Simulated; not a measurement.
**BaSiO3 (model structure, started from the tetragonal perovskite type, P4mm, No. 99, 5 atoms in the cell): band gap by level of theory**

No measured value is used here.

| level (code) | value (eV) |
|---|---|
| LDA | 1.14 |
| PBEsol+SOC | 1.16 (indirect) |
| r²SCAN+SOC | 1.90 (indirect) |
| HSE06 | 2.93 |
| G0W0@PBEsol+SOC | ___ |

Problem. What belongs in the gaps?

Solution. 
- G0W0@PBEsol+SOC, value (eV): 3.49 ± 0.004

Computed values are for a static lattice. Spin–orbit coupling is included only where a level's name says +SOC; with heavier elements it mostly lowers gaps and can invert bands.  A ± on a computed value is a rough bar: the spread of its extrapolation, a floor set from checks against published values, or a statistical error. LDA, PBEsol+SOC, r²SCAN+SOC: the gap is read on the k mesh or supercell of the run alone and can be too large. HSE06: the gap is likewise read on the k mesh of the run. G0W0@PBEsol+SOC: spin–orbit coupling enters as the shift of the gap found with a semilocal functional. Values are at the PBEsol cell. Cutoffs and k meshes differ between the levels. The program's density-functional and Hartree–Fock values are scalar-relativistic unless marked +SOC, with PAW data made under PBE.

A model structure was made by putting elements into a prototype or built by hand; it is no filed structure, need not be a known phase, and can be a saddle point held by its symmetry.
